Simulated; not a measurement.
# (SiC)4/(GaN)2 wurtzite (10-10) superlattice on AlN (SiC held in this type, which need not be the stable form)

A (10-10) superlattice of 4 layers of SiC and 2 of GaN (both in the wurtzite type), in-plane lattice that of AlN; the cell holds Si8C8Ga4N4 (SiC held in this type, which need not be the stable form).

All values below come from PBE (plane waves to 420 eV, PAW). Spin–orbit coupling is left out; PBE gaps are too small against experiment. Its k-point mesh 8×5×2, Fermi–Dirac width 0.01 eV.

| Item | Result |
|---|---|
| period | 16.35 Å |
| in-plane lattice vector | 3.130 Å |
| strain of bulk SiC held on this lattice, in plane and along the normal | +1.24 and -1.11 %, then -0.14 % |
| strain of bulk GaN held on this lattice, in plane and along the normal | -2.73 and -4.30 %, then +2.30 % |
| PBE gap of the superlattice over the mesh and listed points off it | 2.72 eV |

```
CELL_PARAMETERS angstrom
      3.13023     0.00000     0.00000
      0.00000     5.01815     0.00000
      0.00000     0.00000    16.35422
ATOMIC_POSITIONS crystal
  Si 0.00000 0.99703 0.99941
  C  0.00000 0.36735 0.00297
  Si 0.50000 0.49072 0.05460
  C  0.50000 0.86826 0.05138
  Si 0.50000 0.99204 0.16181
  C  0.50000 0.36940 0.16421
  Si 0.00000 0.49141 0.21782
  C  0.00000 0.86914 0.21565
  Si 0.00000 0.99141 0.32530
  C  0.00000 0.36914 0.32746
  Si 0.50000 0.49204 0.38130
  C  0.50000 0.86940 0.37890
  Si 0.50000 0.99072 0.48851
  C  0.50000 0.36826 0.49174
  Si 0.00000 0.49703 0.54371
  C  0.00000 0.86735 0.54014
  Ga 0.00000 0.00394 0.65445
  N  0.00000 0.39640 0.64946
  Ga 0.50000 0.51277 0.71224
  N  0.50000 0.89753 0.71823
  Ga 0.50000 0.01277 0.83087
  N  0.50000 0.39753 0.82489
  Ga 0.00000 0.50394 0.88866
  N  0.00000 0.89640 0.89366
```
